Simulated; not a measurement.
Terminations of the (0001) surface of wurtzite CdSe (Cd plane on top), measured from the surface '2x2 with 2 H on 4 top atoms'. Atoms come from or go to: Al: fcc Al, Br: ½ Br2(g), Cd: hcp Cd, H: ½ H2(g), I: ½ I2(g), N: ½ N2(g), O: ½ O2(g), Se: trigonal Se. ΔE is the energy of forming the row's surface from that one (negative: more stable at these reservoirs); the vacuum level's shift is aligned on the shared bottom. No zero-point or thermal terms. These are constructed structures in small cells; real faces may alloy, dewet or reconstruct in larger ones, and not all known structures of the face are among them. Slabs of about 15 Å with all that they carry, Fermi-Dirac smearing of 0.025 eV. Bottom of the slabs: H caps. Relaxed from the named starts with such symmetry as they have, on meshes of like density; energies extrapolated to zero smearing; no spin-orbit coupling, no U. Spin-polarised runs, if any, are marked in brackets, and their order is one that fits the cell; the others ran without spin. Where a second, spin-polarised start was run, the lower counts. A dash marks a value that is undefined for that row (no clear gap, or no work function of a gapped slab) or was not read reliably on its mesh.

Method: PBE (plane waves to 420 eV, PAW).

```csv
surface,atoms added per 1x1,ΔE per 1x1 (eV),slab gap (eV),shift of the vacuum level (eV),work function (eV)
2x2 with 2 H on 4 top atoms,none,0.00,–,0.00,–
"2x2 Se adatom at T1 [spin, 0.4 μB a cell]","-0.5 H, +0.25 Se",0.04,–,0.78,5.63
I on every top atom,"-0.5 H, +1 I",-0.81,–,0.06,6.41
2x2 with 2 OH on 4 top atoms (1 Cd–O bonds formed; 1 Cd–Se bonds broke; like top atoms buckled by 0.8 Å),+0.5 O,-1.27,1.03,-0.71,–
relaxed from the ideal Cd-terminated 1x1,-0.5 H,0.21,–,-2.00,–
"Cd trimer, 2x2","+0.75 Cd, -0.5 H",…,0.37,-1.76,–
NH2 on every top atom,"+1.5 H, +1 N",…,–,-0.84,5.42
2x2 Cd adatom at H3,"+0.25 Cd, -0.5 H",0.24,–,-1.53,3.63
2x2 Se adatom at T4 (1 Se–Se bonds broke),"-0.5 H, +0.25 Se",-0.27,0.56,-0.51,–
"2x2 Al adatom at H3 [spin, 1.2 μB a cell]","+0.25 Al, -0.5 H",0.41,–,-1.44,4.01
"2x2 Cd adatom at T1 (3 Cd–Se bonds broke) [spin start, no net moment]","+0.25 Cd, -0.5 H",0.11,0.42,-0.77,–
Br on every top atom,"+1 Br, -0.5 H",-0.86,–,1.06,7.43
```

### Question
What belongs in the gaps?

### Answer

- Cd trimer, 2x2, ΔE per 1x1 (eV): 0.23
- NH2 on every top atom, ΔE per 1x1 (eV): 0.07
